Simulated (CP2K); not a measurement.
## CP2K run on NiSi2 (I4mm, 3 atoms in the cell): self-consistent single point

Computed with PBE, GPW, DZVP-MOLOPT-SR-GTH basis, GTH-PBE potentials (GTH_POTENTIALS) (CP2K 2026.2).

Input:

```
&GLOBAL
  PROJECT bulk
  RUN_TYPE ENERGY_FORCE
  PRINT_LEVEL LOW
&END GLOBAL
&FORCE_EVAL
  METHOD Quickstep
  STRESS_TENSOR ANALYTICAL
  &DFT
    BASIS_SET_FILE_NAME BASIS_MOLOPT
    POTENTIAL_FILE_NAME GTH_POTENTIALS
    &QS
      METHOD GPW
      EPS_DEFAULT 1E-10
    &END QS
    &MGRID
      CUTOFF 600
      REL_CUTOFF 50
      NGRIDS 5
    &END MGRID
    &SCF
      SCF_GUESS ATOMIC
      EPS_SCF 1E-7
      MAX_SCF 100
      ADDED_MOS 5
      &DIAGONALIZATION
        ALGORITHM STANDARD
      &END DIAGONALIZATION
      &MIXING
        METHOD BROYDEN_MIXING
        ALPHA 0.2
        NBUFFER 12
      &END MIXING
      &SMEAR ON
        METHOD FERMI_DIRAC
        ELECTRONIC_TEMPERATURE [K] 1160.45
      &END SMEAR
    &END SCF
    &KPOINTS
      SCHEME MONKHORST-PACK 5 5 5
    &END KPOINTS
    &XC
      &XC_FUNCTIONAL PBE
      &END XC_FUNCTIONAL
    &END XC
    &PRINT
      &MO
        EIGENVALUES T
        OCCUPATION_NUMBERS T
        NDIGITS 8
        FILENAME mo
        &EACH
          QS_SCF 0
        &END EACH
        ADD_LAST NUMERIC
      &END MO
      &MULLIKEN OFF
      &END MULLIKEN
    &END PRINT
  &END DFT
  &SUBSYS
    &CELL
      A 3.81397100 0.00000000 0.00000000
      B 1.90698600 3.30299600 0.00000000
      C 1.90698600 1.10099900 3.11409500
      PERIODIC XYZ
    &END CELL
    &COORD
      SCALED
      Si       0.25000000     0.25000000     0.25000000
      Si       0.75000000     0.75000000     0.75000000
      Ni       0.00927000     0.00927000    -0.00927000
    &END COORD
    &KIND Si
      BASIS_SET DZVP-MOLOPT-SR-GTH-q4
      POTENTIAL GTH-PBE-q4
    &END KIND
    &KIND Ni
      BASIS_SET DZVP-MOLOPT-SR-GTH-q18
      POTENTIAL GTH-PBE-q18
    &END KIND
  &END SUBSYS
  &PRINT
    &FORCES ON
    &END FORCES
    &STRESS_TENSOR ON
    &END STRESS_TENSOR
  &END PRINT
&END FORCE_EVAL
```

The program printed (abridged):

```
 GLOBAL| Method name                                                        CP2K
 GLOBAL| Project name                                                       bulk
 GLOBAL| Run type                                                   ENERGY_FORCE

 TOTAL NUMBERS AND MAXIMUM NUMBERS

  Total number of            - Atomic kinds:                                   2
                             - Atoms:                                          3
                             - Shell sets:                                     3
                             - Shells:                                        18
                             - Primitive Cartesian functions:                 14
                             - Cartesian basis functions:                     59
                             - Spherical basis functions:                     52

  Maximum angular momentum of- Orbital basis functions:                        3
                             - Local part of the GTH pseudopotential:          2
                             - Non-local part of the GTH pseudopotential:      3

 SCF PARAMETERS         Density guess:                                    ATOMIC
                        max_scf:                                             100
                        max_diis:                                              4
                        eps_scf:                                        1.00E-07
                        eps_diis:                                       1.00E-01
                        eps_eigval:                                     1.00E-05
                        level_shift [a.u.]:                             0.000000
                        added MOs                                         5    0
                        Mixing method:                            BROYDEN_MIXING
                                                charge density mixing in g-space
                        Smear method:                                FERMI_DIRAC
                        Electronic temperature [K]:                       1160.5
                        Electronic temperature [a.u.]:                  3.67E-03
                        Accuracy threshold:                             1.00E-10
                        No outer SCF

 Extrapolation method: initial_guess

 Number of electrons:                                                         26
 Number of occupied orbitals:                                                 13
 Number of molecular orbitals:                                                18

 Number of orbital functions:                                                 52
 Number of independent orbital functions:                                     52

 SCF WAVEFUNCTION OPTIMIZATION

  Step     Update method      Time    Convergence         Total energy    Change
     1 NoMix/Diag. 0.20E+00      -     1.36554578      -177.9676449126 -1.78E+02
     2 Broy./Diag. 0.20E+00      -     0.19618378      -173.5173210875  4.45E+00
     3 Broy./Diag. 0.20E+00      -     0.05464443      -179.2659636521 -5.75E+00
     4 Broy./Diag. 0.20E+00      -     0.06180394      -177.2356425529  2.03E+00
     5 Broy./Diag. 0.20E+00      -     0.02379506      -177.8872994856 -6.52E-01
     6 Broy./Diag. 0.20E+00      -     0.00443023      -177.1719414630  7.15E-01
     7 Broy./Diag. 0.20E+00      -     0.00467728      -177.3140886433 -1.42E-01
   [... 2 lines left out ...]
    10 Broy./Diag. 0.20E+00      -     0.00002696      -177.2134637206  2.08E-03
    11 Broy./Diag. 0.20E+00      -     0.00001614      -177.2141441146 -6.80E-04
    12 Broy./Diag. 0.20E+00      -     0.00000129      -177.2141618198 -1.77E-05
    13 Broy./Diag. 0.20E+00      -     0.00000197      -177.2142105596 -4.87E-05
    14 Broy./Diag. 0.20E+00      -     0.00000006      -177.2142338703 -2.33E-05

  *** SCF run converged in    14 steps ***

  Electronic density on regular grids:        -25.9999999751        0.0000000249
  Core density on regular grids:               25.9999999982       -0.0000000018
  Total charge density on r-space grids:        0.0000000230
  Total charge density g-space grids:           0.0000000230

  Overlap energy of the core charge distribution:               0.00000000000071
  Self energy of the core charge distribution:               -281.65516352695784
  Core Hamiltonian energy:                                     77.40341001990978
  Hartree energy:                                              46.50765555260698
  Exchange-correlation energy:                                -19.46890484253942
  Electronic entropic energy:                                  -0.00123107333382
  Fermi energy:                                                 0.40331952624232

  Total energy:                                              -177.21423387026496
  Total energy (extrapolated to T->0):                       -177.21361833359805

 ENERGY| Total FORCE_EVAL ( QS ) energy [hartree]           -177.214235649491030

 FORCES| Atomic forces [hartree/bohr]
 FORCES|   Atom     x               y               z               |f|
 FORCES|      1  3.75546870E-03  2.16823495E-03 -3.06586207E-03   5.31077190E-03
 FORCES|      2  3.75476487E-03  2.16779000E-03 -3.06624252E-03   5.31031222E-03
 FORCES|      3 -7.41418104E-03 -4.28056902E-03  6.05951218E-03   1.04886148E-02
 FORCES| Sum     9.60525235E-05  5.54559257E-05 -7.25924096E-05
 FORCES| Total atomic force                                       1.32556044E-04

 STRESS| Analytical stress tensor [bar]
 STRESS|                        x                   y                   z
 STRESS|      x        5.19544305453E+04  -4.73242892504E+02   6.31708390419E+02
 STRESS|      y       -4.73242892504E+02   5.25005159369E+04   3.64766053746E+02
 STRESS|      z        6.31708390419E+02   3.64766053746E+02   5.22414252130E+04
 STRESS| 1/3 Trace                                             5.22321238984E+04
```

The run converged in 14 iterations.

The starting cell has typed, rounded lattice constants, without a prior relaxation at this level. Its lattice was rescaled by up to half a per cent. One atom was moved a little off its site on purpose. Spin polarisation is off. Values carry the incompleteness of an atom-centred basis. With a pressure of about 5 GPa the cell is away from its equilibrium volume at this level.

Cost on one core of a shared machine: roughly 50 s.
